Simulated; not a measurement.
Short convergence ladders for a (001) slab of In (cut from a parent of space group no. 139; 4 atoms in the cell)

```
CELL_PARAMETERS angstrom
      3.25975     0.00000     0.00000
      0.00000     3.25975     0.00000
      0.00000     0.00000    21.44731
ATOMIC_POSITIONS crystal
  In 0.00000 0.00000 0.44213
  In 0.50000 0.50000 0.32638
  In 0.00000 0.00000 0.67362
  In 0.50000 0.50000 0.55787
```

Base method: PBE, PAW files (plane waves).

Base settings: basis.ecutwfc = 420 eV; kpoints.mp_grid.grid = 9 9 1; hamiltonian.xc = pbe; hamiltonian.pseudopotentials = {kind: paw} (the program's default PAW files); scf.occupations.method = fermi_dirac; scf.occupations.width = 0.1 eV.

The count of work is k-points × plane waves × bands × iterations; it is no time. 

**The vacuum**

The mesh stays at the base's, so the ladder's end is converged at best in this setting alone.

Only quantities that move along the ladder and can be compared are tabulated.

```csv
vacuum between outermost atoms (Å),free energy less the last step's (meV/atom),largest difference of a force vector from the last step's (eV/Å),count of work / last
3.0,-54.10,0.210,0.24
4.0,-45.71,0.227,0.34
5.0,-22.84,0.118,0.37
6.0,-9.95,0.047,0.36
7.0,-4.10,0.019,0.39
8.0,-1.58,0.007,0.41
10.0,-0.19,0.001,0.47
12.0,-0.02,0.000,0.52
14.0,0.00,0.000,0.57
17.0,0.00,0.000,0.66
20.0,0.00,0.000,0.74
25.0,0.00,0.000,0.87
30.0,0.00,0.000,1.0
```

Smallest vacuum between outermost atoms (Å) that holds the free energy within 0.5 meV/atom of the last step, with all finer ones: 10.0; the step before is off by 1.6 meV/atom.

Smallest vacuum between outermost atoms (Å) that holds the forces within 0.005 eV/Å of the last step, with all finer ones: 10.0; the step before is off by 0.007 eV/Å.

**The plane-wave cutoff**

The mesh stays at the base's, so the ladder's end is converged at best in this setting alone.

Only quantities that move along the ladder and can be compared are tabulated.

```csv
basis.ecutwfc,free energy less the last step's (meV/atom),largest difference of a force vector from the last step's (eV/Å),count of work / last
210 eV,3353.68,0.050,0.12
250 eV,559.81,0.031,0.16
295 eV,50.69,0.005,0.21
355 eV,1.43,0.000,0.27
420 eV,0.81,0.000,0.36
505 eV,0.11,0.000,0.46
630 eV,0.04,0.000,0.65
840 eV,0.00,0.000,1.0
```

Coarsest basis.ecutwfc that holds the forces within 0.01 eV/Å of the last step, with all finer ones: 295 eV, at 0.21 of the last step's count of work; the step before is off by 0.031 eV/Å.

Coarsest basis.ecutwfc that holds the free energy within 2 meV/atom of the last step, with all finer ones: 355 eV, at 0.27 of the last step's count of work; the step before is off by 51 meV/atom.

**The depth of the relaxed slab**

On a (001) slab of In (cut from a parent of space group no. 139; 2 atoms in the cell), and deeper slabs.

In this ladder: relax = atoms; relax.f_tol = 0.02 eV/Å.

Surface energy = (E_slab − N e_bulk)/2A, with e_bulk from the bulk crystal on its finest mesh (1639 k-points); errors per atom of slab and bulk, whose meshes differ, grow with N.

The mesh stays at the base's, so the ladder's end is converged at best in this setting alone.

Only quantities that move along the ladder and can be compared are tabulated.

```tsv
atoms	surface energy (J/m²)	relaxation steps
2	0.345	3
6	0.286	4
8	0.254	4
10	0.257	6
```

Smallest size that holds the surface energy within 0.01 J/m² of the last step, with all finer ones: 8; the step before is off by 0.029 J/m².

On the base run: the starting cell has typed, rounded lattice constants, without a prior relaxation at this level. The slab is cut from that crystal, and its faces are unrelaxed. Its lattice was rescaled by up to half a per cent.

Keys are those of the program.
